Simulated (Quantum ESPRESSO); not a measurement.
Output of a Quantum ESPRESSO run (abridged):

```
     Message from routine setup:
     using ibrav=0 with symmetry is DISCOURAGED, use correct ibrav instead
     G-vector sticks info
     --------------------
     sticks:   dense  smooth     PW     G-vecs:    dense   smooth      PW
     Sum        2153    1729    477               105129    75281   11109

     bravais-lattice index     =            0
     lattice parameter (alat)  =      13.2432  a.u.
     unit-cell volume          =    2201.9275 (a.u.)^3
     number of atoms/cell      =           28
     number of atomic types    =            4
     number of electrons       =       196.00
     number of Kohn-Sham states=          118
     kinetic-energy cutoff     =      40.0000  Ry
     charge density cutoff     =     200.0000  Ry
     scf convergence threshold =      1.0E-10
     mixing beta               =       0.7000
     number of iterations used =            8  plain     mixing
     Exchange-correlation= SLA  PW   PSX  PSC
                           (   1   4  10   8   0   0   0)

     crystal axes: (cart. coord. in units of alat)
               a(1) = (   1.000000   0.000000   0.000000 )
               a(2) = (   0.000000   0.773956   0.000000 )
               a(3) = (  -0.006307   0.000000   1.224907 )

     reciprocal axes: (cart. coord. in units 2 pi/alat)
               b(1) = (  1.000000 -0.000000  0.005149 )
               b(2) = (  0.000000  1.292062 -0.000000 )
               b(3) = (  0.000000  0.000000  0.816389 )

     ./in_pbesol_v1.4.uspp.F.UPF
     Pseudo is Ultrasoft + core correction, Zval = 13.0
     Using radial grid of  889 points,  6 beta functions with:
     Q(r) pseudized with  6 coefficients,  rinner =    1.400   1.400   1.400
                                                       1.400   1.400

     ./na_pbesol_v1.5.uspp.F.UPF
     Pseudo is Ultrasoft, Zval =  9.0
     Using radial grid of  819 points,  5 beta functions with:
   [... lines left out ...]
         4        Na     tau(   4) = (  0.4980000  0.2500000  0.7490000  )
         5        O      tau(   5) = (  0.5830000  0.7500000  0.5090000  )
         6        O      tau(   6) = (  0.4170000  0.2500000  0.4910000  )
   [... 17 lines left out ...]
        24        P      tau(  24) = (  0.2220000  0.2500000  0.4040000  )
        25        O      tau(  25) = (  0.7850000  0.4690000  0.2090000  )
        26        O      tau(  26) = (  0.2150000  0.9690000  0.7910000  )
        27        O      tau(  27) = (  0.2150000  0.5310000  0.7910000  )
        28        O      tau(  28) = (  0.7850000  0.0310000  0.2090000  )

     number of k points=    21  Gaussian smearing, width (Ry)=  0.0100
                       cart. coord. in units 2pi/alat
        k(    1) = (   0.0000000   0.0000000   0.0000000), wk =   0.0333333
        k(    2) = (   0.0000000   0.0000000   0.2721296), wk =   0.0666667
        k(    3) = (   0.0000000   0.2584125   0.0000000), wk =   0.0666667
   [... 18 lines left out ...]

     Dense  grid:   105129 G-vectors     FFT dimensions: (  60,  48,  75)

     Smooth grid:    75281 G-vectors     FFT dimensions: (  54,  48,  72)

     Initial potential from superposition of free atoms

     starting charge     192.9608, renormalised to     196.0000
     Self-consistent Calculation

     iteration #  1     ecut=    40.00 Ry     beta= 0.70
     Davidson diagonalization with overlap

---- Real-time Memory Report at c_bands before calling an iterative solver
           541 MiB given to the printing process from OS
           514 MiB allocation reported by mallinfo(arena+hblkhd)
------------------
     ethr =  1.00E-02,  avg # of iterations =  5.6

     total energy              =   -1414.84893355 Ry
     estimated scf accuracy    <       4.98536739 Ry

     iteration #  2     ecut=    40.00 Ry     beta= 0.70
     Davidson diagonalization with overlap

---- Real-time Memory Report at c_bands before calling an iterative solver
           868 MiB given to the printing process from OS
           561 MiB allocation reported by mallinfo(arena+hblkhd)
------------------
     ethr =  2.54E-03,  avg # of iterations =  3.5

     total energy              =   -1416.31742880 Ry
     estimated scf accuracy    <       3.93304830 Ry

     iteration #  3     ecut=    40.00 Ry     beta= 0.70
   [... lines left out ...]
------------------
     ethr =  2.01E-03,  avg # of iterations =  2.0

     total energy              =   -1417.01135795 Ry
     estimated scf accuracy    <       0.05624847 Ry

   [... 9 blocks of this kind left out ...]

     iteration # 13     ecut=    40.00 Ry     beta= 0.70
     Davidson diagonalization with overlap

---- Real-time Memory Report at c_bands before calling an iterative solver
           888 MiB given to the printing process from OS
           579 MiB allocation reported by mallinfo(arena+hblkhd)
------------------
     ethr =  1.60E-13,  avg # of iterations =  5.0

     total energy              =   -1417.03548797 Ry
     estimated scf accuracy    <          1.5E-10 Ry

     iteration # 14     ecut=    40.00 Ry     beta= 0.70
     Davidson diagonalization with overlap

---- Real-time Memory Report at c_bands before calling an iterative solver
           889 MiB given to the printing process from OS
           579 MiB allocation reported by mallinfo(arena+hblkhd)
------------------
     ethr =  1.00E-13,  avg # of iterations =  2.0
     End of self-consistent calculation

          k = 0.0000 0.0000 0.0000 (  9461 PWs)   bands (ev):

   -43.9361 -43.9359 -43.3733 -43.3732 -43.2992 -43.2991 -16.1091 -16.0977
   -16.0489 -16.0445 -16.0210 -16.0052 -15.6776 -15.6154 -15.5342 -15.5103
   -15.5026 -15.4998 -15.4768 -15.4710 -15.4377 -15.4347 -15.4234 -15.4078
   -15.3205 -15.1289 -14.7398 -14.5634 -12.8697 -12.8376 -12.6065 -12.5942
   -12.5299 -12.4438 -12.4372 -12.3876 -12.2978 -12.1290 -11.7774 -11.6261
    -7.4816  -7.2446  -7.2291  -7.2185  -7.2144  -7.1978  -7.1874  -7.1845
    -7.1206  -7.1188  -3.5266  -2.5751  -2.4829  -2.2739  -1.1856  -0.8024
     0.0146   0.0190   0.0464   0.1371   0.2922   0.3093   0.5128   0.6802
     0.8951   0.9081   1.2182   1.5893   1.8113   1.8901   2.0444   2.2153
     2.4473   2.4866   2.6584   2.7152   2.9065   2.9533   3.0311   3.2265
     3.2657   3.3677   3.4240   3.4442   3.5819   3.8717   4.2691   4.3309
     4.3550   4.4442   4.6325   4.6597   4.7600   4.8251   4.8615   4.9322
     5.0123   5.4488   8.9701  10.1032  11.9463  12.5431  12.6022  12.8124
    12.8936  13.5822  13.6560  13.7515  13.8155  13.9281  14.1087  14.3553
    14.6437  14.7130  15.0589  15.2096  15.2805  15.3547

     occupation numbers
     1.0000   1.0000   1.0000   1.0000   1.0000   1.0000   1.0000   1.0000
     1.0000   1.0000   1.0000   1.0000   1.0000   1.0000   1.0000   1.0000
     1.0000   1.0000   1.0000   1.0000   1.0000   1.0000   1.0000   1.0000
     1.0000   1.0000   1.0000   1.0000   1.0000   1.0000   1.0000   1.0000
     1.0000   1.0000   1.0000   1.0000   1.0000   1.0000   1.0000   1.0000
     1.0000   1.0000   1.0000   1.0000   1.0000   1.0000   1.0000   1.0000
     1.0000   1.0000   1.0000   1.0000   1.0000   1.0000   1.0000   1.0000
     1.0000   1.0000   1.0000   1.0000   1.0000   1.0000   1.0000   1.0000
     1.0000   1.0000   1.0000   1.0000   1.0000   1.0000   1.0000   1.0000
     1.0000   1.0000   1.0000   1.0000   1.0000   1.0000   1.0000   1.0000
     1.0000   1.0000   1.0000   1.0000   1.0000   1.0000   1.0000   1.0000
     1.0000   1.0000   1.0000   1.0000   1.0000   1.0000   1.0000   1.0000
   [... lines left out ...]
     the Fermi energy is     7.2317 ev
!    total energy              =   -1417.03548797 Ry
   [... lines left out ...]

     convergence has been achieved in  14 iterations

     Forces acting on atoms (cartesian axes, Ry/au):

     atom    1 type  1   force =    -0.00738873    0.00000000    0.00188542
     atom    2 type  1   force =     0.00738873    0.00000000   -0.00188542
     atom    3 type  2   force =     0.00021131    0.00000000    0.00650144
     atom    4 type  2   force =    -0.00021131    0.00000000   -0.00650144
     atom    5 type  3   force =     0.08982464    0.00000000    0.00399002
     atom    6 type  3   force =    -0.08982464   -0.00000000   -0.00399002
   [... 17 lines left out ...]
     atom   24 type  4   force =     0.05097086   -0.00000000    0.00378587
     atom   25 type  3   force =    -0.01017369    0.08605812    0.03030837
     atom   26 type  3   force =     0.01017369    0.08605812   -0.03030837
     atom   27 type  3   force =     0.01017369   -0.08605812   -0.03030837
     atom   28 type  3   force =    -0.01017369   -0.08605812    0.03030837

     Total force =     0.344731     Total SCF correction =     0.000005

          total   stress  (Ry/bohr**3)                   (kbar)     P=       50.15
   0.00035535   0.00000000  -0.00008564           52.27        0.00      -12.60
   0.00000000   0.00029774   0.00000000            0.00       43.80        0.00
  -0.00008564   0.00000000   0.00036967          -12.60        0.00       54.38

   JOB DONE.
```

Question: What input produced this log?

Answer: Other spellings and defaults could give the same log, and not every line can be read from it. The input that was run (DFT, PBEsol, plane waves, GBRV 1.5 ultrasoft (PBESOL) pseudopotentials):

```fortran
&control
    calculation = 'scf',
    prefix = 'na3in(po4)2',
    outdir = './tmp',
    pseudo_dir = './',
    verbosity = 'high',
    tprnfor = .true.,
    tstress = .true.,
/
&system
    ibrav = 0,
    nat = 28,
    ntyp = 4,
    ecutwfc = 40,
    ecutrho = 200,
    occupations = 'smearing',
    smearing = 'gauss',
    degauss = 0.0099958,
/
&electrons
    conv_thr = 1.0d-10,
    mixing_beta = 0.7,
/
ATOMIC_SPECIES
In   114.8180  in_pbesol_v1.4.uspp.F.UPF
Na    22.9898  na_pbesol_v1.5.uspp.F.UPF
O     15.9990  o_pbesol_v1.2.uspp.F.UPF
P     30.9738  p_pbesol_v1.5.uspp.F.UPF
ATOMIC_POSITIONS crystal
In    0.0000000000    0.7500000000    0.2500000000
In    0.0000000000    0.2500000000    0.7500000000
Na    0.5020000000    0.7500000000    0.2510000000
Na    0.4980000000    0.2500000000    0.7490000000
O     0.5830000000    0.7500000000    0.5090000000
O     0.4170000000    0.2500000000    0.4910000000
Na    0.7140000000    0.7500000000    0.9390000000
Na    0.2860000000    0.2500000000    0.0610000000
O     0.2220000000    0.4940000000    0.3010000000
O     0.7780000000    0.9940000000    0.6990000000
O     0.7780000000    0.5060000000    0.6990000000
O     0.2220000000    0.0060000000    0.3010000000
P     0.2210000000    0.7500000000    0.9030000000
P     0.7790000000    0.2500000000    0.0970000000
O     0.9630000000    0.7500000000    0.4980000000
O     0.0370000000    0.2500000000    0.5020000000
O     0.3910000000    0.7500000000    0.0060000000
O     0.6090000000    0.2500000000    0.9940000000
Na    0.2860000000    0.7500000000    0.5590000000
Na    0.7140000000    0.2500000000    0.4410000000
O     0.0510000000    0.7500000000    0.0070000000
O     0.9490000000    0.2500000000    0.9930000000
P     0.7780000000    0.7500000000    0.5960000000
P     0.2220000000    0.2500000000    0.4040000000
O     0.7850000000    0.4690000000    0.2090000000
O     0.2150000000    0.9690000000    0.7910000000
O     0.2150000000    0.5310000000    0.7910000000
O     0.7850000000    0.0310000000    0.2090000000
K_POINTS automatic
4 5 3  0 0 0
CELL_PARAMETERS angstrom
   7.0080250000     0.0000000000     0.0000000000
   0.0000000000     5.4239060000     0.0000000000
  -0.0441980000     0.0000000000     8.5841760000
```

The starting cell comes from a database of published, mostly measured structures (it also holds non-ambient and calculated ones), without a prior relaxation at this level. Its lattice was rescaled by a random factor within 2.5 % of one. With a pressure of about 5 GPa the cell is away from its equilibrium volume at this level. Forces in this geometry exceed 1 eV/Å.
